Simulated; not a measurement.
**Smallest direct gap on the k points sampled of 6H-SiC (12-atom cell, P6₃mc, No. 186; start COD 9010158) at several levels of theory**

No measured value is used here.

| level (code) | value (eV) |
|---|---|
| PBE | 3.12 |
| PBEsol | 3.02 |
| r²SCAN | 3.54 |
| HSE06 | 4.17 |
| PBE0 | 4.90 |
| r²SCAN0 | 5.16 |

Computed values are for a static lattice.  Values are at the measured cell. Cutoffs differ between the levels. The k mesh is 12×12×4 for PBE, PBEsol and r²SCAN and 9×9×2 for the hybrids, so the two groups sample different k points. The program's density-functional and Hartree–Fock values are scalar-relativistic unless marked +SOC, with PAW data made under PBE.

The program is an electronic-structure code.
